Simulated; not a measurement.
An input (r2SCAN (PAW, no spin-orbit coupling)):

Input:
```yaml
crystal:
  lattice:
    - [0, 2.2489167194, 2.2489167194]
    - [2.2489167194, 0, 2.2489167194]
    - [2.2489167194, 2.2489167194, 0]
  atoms:
    - { symbol: N, position: [0.75, 0.75, 0.75] }
    - { symbol: Ga, position: [0, 0, 0] }
basis: { ecutwfc: 500, ecutrho_ratio: 4, xc_grid: 4, fft_grid_basis: typed }
kpoints: { mp_grid: { grid: [13, 13, 13] } }
hamiltonian:
  xc: r2scan
  dispersion: none
  pseudopotentials: { kind: paw }
scf: { occupations: { method: fermi_dirac, width: 0.05 }, convergence: { dr2_threshold: 0.0000000002 } }
output: { forces: true, stress: true }
checkpoint: { write: state.ck, write_every: 1000 }
```

Task: Which symmetry and how many k-points will the program report, and about how many plane waves at Γ?

Result: Space group F-43m (ITA 216) with 24 operations, k-points 84 of 2197, and 561 plane waves at Γ.

Stability against distortions was not tested. The cell was made from InN by this change: In → Ga. This is not the structure that GaN has at room temperature and ambient pressure.
